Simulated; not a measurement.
A self-consistent single point of HgTe in a cinnabar-type structure, not the zincblende one of ambient conditions (C2 with one atom displaced, 6 atoms in the cell), with the unnamed code.

Method of the run: LDA (PW92), default PAW files made with PBE (plane waves; the unnamed code).

```
HgTe
1.0
    4.67872     0.00000     0.00000
   -2.33936     4.05189     0.00000
    0.00000     0.00000    10.47531
Hg Te
3 3
Cartesian
  0.73956   1.28096   0.00000
  3.24959   0.00000   3.49177
 -1.59979   2.77092   6.98354
  1.13592   1.96748   5.23765
  2.40687   0.00000   8.72942
 -1.20344   2.08441   1.74589
```

Reference input (self-consistent single point, DFT, LDA (PW92), plane waves, default PAW files made with PBE): basis.ecutwfc = 420 eV; kpoints.mp_grid.grid = 5 5 2; hamiltonian.xc = lda; hamiltonian.pseudopotentials = {kind: paw} (the program's default PAW files); scf.occupations.method = fermi_dirac; scf.occupations.width = 0.02 eV. This run's input differs from it in these lines:

Unnamed-code input:
```diff
@@ -16,3 +16,3 @@
 kpoints:
-  mp_grid: { grid: [5, 5, 2] }
+  mp_grid: { grid: [7, 7, 3] }
 hamiltonian:
```

Output, abridged:

```
SCF iter   1: F=—  HF=-61049.133822 eV  |F-HF|=—  |Δ(HF+E_count)|=         —  Δρ=4.10e-3  dr2=1.62e-2  ethr=1.77e-3  ⟨swp⟩=6.4  Hψ=11065  notcnv=0  defer=23
all-band conjugate gradients solve this SCF's bands
preconditioner: auto → Resta (q_TF=auto, 2.465 Å⁻¹)
SCF iter   2: F=—  HF=-61049.129392 eV  |F-HF|=—  |Δ(HF+E_count)|=   4.43e-3  Δρ=2.03e-3  dr2=3.63e-3  ethr=1.50e-5  ⟨swp⟩=3.1  Hψ=5934  notcnv=0  defer=190
   [... lines left out ...]
SCF iter   4: F=—  HF=-61049.128784 eV  |F-HF|=—  |Δ(HF+E_count)|=   1.12e-5  Δρ=1.03e-4  dr2=3.64e-5  ethr=3.41e-7  ⟨swp⟩=1.7  Hψ=3695  notcnv=0  defer=190
SCF iter   5: F=—  HF=-61049.128973 eV  |F-HF|=—  |Δ(HF+E_count)|=   1.89e-4  Δρ=3.90e-5  dr2=3.33e-6  ethr=3.37e-8  ⟨swp⟩=2.2  Hψ=3992  notcnv=0  defer=190
SCF iter   6: F=—  HF=-61049.128974 eV  |F-HF|=—  |Δ(HF+E_count)|=   7.84e-7  Δρ=8.19e-6  dr2=1.94e-7  ethr=3.09e-9  ⟨swp⟩=2.4  Hψ=4232  notcnv=0  defer=190
SCF iter   7: F=-61049.128974 eV  HF=-61049.128974 eV  |F-HF|=1.46e-8  |Δ(HF+E_count)|=   3.12e-8  Δρ=2.51e-6  dr2=3.25e-8  ethr=9.26e-11  ⟨swp⟩=10.3  Hψ=12766  notcnv=0
SCF 1 converged in 7 iterations: F = -61049.128974 eV  dr2 = 3.25e-8
Free energy (F): -61049.128974 eV
Internal energy: -61049.128974 eV  (E = F + TS)
E sigma→0 (E₀):  -61049.128974 eV
Fermi energy:    8.794953 eV
--- Forces (eV/Å), atoms counted from 1 ---
  atom   1  Hg     0.01178435     0.01968403    -0.00265375
  atom   2  Hg    -0.04887509    -0.00000000     0.00000000
  atom   3  Hg     0.01178435    -0.01968403     0.00265375
  atom   4  Te     0.12027811     0.19505420     0.00108934
  atom   5  Te    -0.21525999    -0.00000001     0.00000000
  atom   6  Te     0.12027814    -0.19505418    -0.00108934
--- Stress (GPa, compression-positive) ---
       -3.538526      -0.000000      -0.000000
       -0.000000      -3.506875       0.025484
       -0.000000       0.025485      -4.060507
  P = ⅓ Tr σ = -3.7020 GPa (-37.020 kbar)
  The stress holds the Pulay correction. Without it, at fixed plane waves, as pw.x and ABINIT print it: P = -3.7340 GPa
```

The run converged in 7 iterations. Against the reference run the free energy goes down by 2.8 meV/atom, the pressure moves little (-3.67 to -3.70 GPa), the largest force goes from 0.237 to 0.229 eV/Å and the gap on the mesh goes from 0.574 to 0.601 eV. That rise is an effect of sampling, not a better gap: two divisions along c include the zone boundary, where the valence band lies higher, and three miss it. A gap read off a mesh is only an upper bound to the gap at this level.

The starting cell comes from a database of computed structures (which also holds hypothetical and non-ambient phases and stackings), without a prior relaxation at this level. Its lattice was rescaled by up to half a per cent. One atom was moved a little off its site on purpose. Spin-orbit coupling is off. With a pressure of about -4 GPa the cell is away from its equilibrium volume at this level. The unnamed code's pressure includes its estimate of the finite-basis (Pulay) stress.

Cost on one core of a shared machine: roughly 40 s.
